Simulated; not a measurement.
**A computed series for CsPbCl3: response to strain**

Start from CsPbCl3 in the cubic perovskite structure (space group Pm-3m, No. 221; a = 5.736 Å). Axes: x, y, z lie along the cube axes.

Strains are applied to the cell and any free atomic positions relax.

All numbers come from PBE, no spin-orbit coupling.

Notes on the quantities. pressure: mean of the normal stresses, compression positive.

```json
[
 {"change": "base", "volume per atom": "37.74 Å³", "band gap": "2.21 eV", "hole mass": "0.22 mₑ (at R)", "pressure": "0.00 GPa"},
 {"change": "uniaxial strain ε_zz = +0.60 %", "volume per atom": "37.96 Å³", "band gap": "2.20 eV", "hole mass": "–", "pressure": "-0.13 GPa"},
 {"change": "uniaxial strain ε_zz = +1.20 %", "volume per atom": "38.19 Å³", "band gap": "2.20 eV", "hole mass": "0.24 mₑ along z, 0.22 mₑ across (at R)", "pressure": "-0.25 GPa"},
 {"change": "uniaxial strain ε_zz = +1.80 %", "volume per atom": "38.42 Å³", "band gap": "2.19 eV", "hole mass": "0.25 mₑ along z, 0.22 mₑ across (at R)", "pressure": "-0.36 GPa"},
 {"change": "uniaxial strain ε_zz = +2.40 %", "volume per atom": "38.64 Å³", "band gap": "2.19 eV", "hole mass": "0.26 mₑ along z, 0.22 mₑ across (at R)", "pressure": "-0.46 GPa"},
 {"change": "uniaxial strain ε_zz = +3.00 %", "volume per atom": "38.87 Å³", "band gap": "2.18 eV", "hole mass": "0.27 mₑ along z, 0.22 mₑ across (at R)", "pressure": "-0.56 GPa"}
]
```

Spin-orbit coupling, missing from the scalar runs, can matter with Pb. Masses are band curvatures over ±0.01 Å⁻¹ around the edge. Whether these cells are dynamically stable was not tested. Many cubic perovskites are stable only at high temperature; tilts and polar distortions were not tested. This is not the structure that CsPbCl3 has at room temperature and ambient pressure.
